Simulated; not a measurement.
## CO on the 1x1 (0001) surface of corundum (cut with top plane Al), one in a 1x1 cell, started at the site 'bridge O-O (span 2.6 Å)'

Host crystal: corundum, with a band gap (PBE, scalar-relativistic without spin-orbit coupling).

The numbers are results of HSE06, at the PBE geometry (plane waves to 420 eV, PAW), not measurements.

Slab: 22 atoms, 6.7 Å thick at the start under the adsorbate (thin: gaps and levels are the slab's own); k 4x4x1, smearing 0.01 eV, dipole-corrected; single point; no symmetry held, on the structure that PBE left; no spin, no spin-orbit, no U, no dispersion correction. At the end it is bonded to Al. In PBE it is, or lies within 0.03 eV of, the lowest of the starts that converged; the order may differ at this level.

| Property | Value |
|---|---|
| adsorption energy against CO(g) at the same level | -0.39 eV |
| gap of the slab on its k-mesh | 3.92 eV |
| highest filled level below the top vacuum level | 5.68 eV |
| change of the step from the bottom to the top vacuum level, against the clean slab | -2.01 eV |
| height of the binding atom over the mean of the host atoms within 0.3 Å of the top one | 230.3 pm |
| nearest host atoms of the binding atom | Al at 2.18 Å, O at 2.65 Å, O at 3.07 Å |
| caution | the clean host was not checked against rearrangement in a larger or rattled cell |
| note | in the relaxation the adsorbate left its starting site by 1.7 Å |
| cost | roughly 21 core-minutes |

A negative adsorption energy means that the adsorbate is more stable on the surface than in its reference.
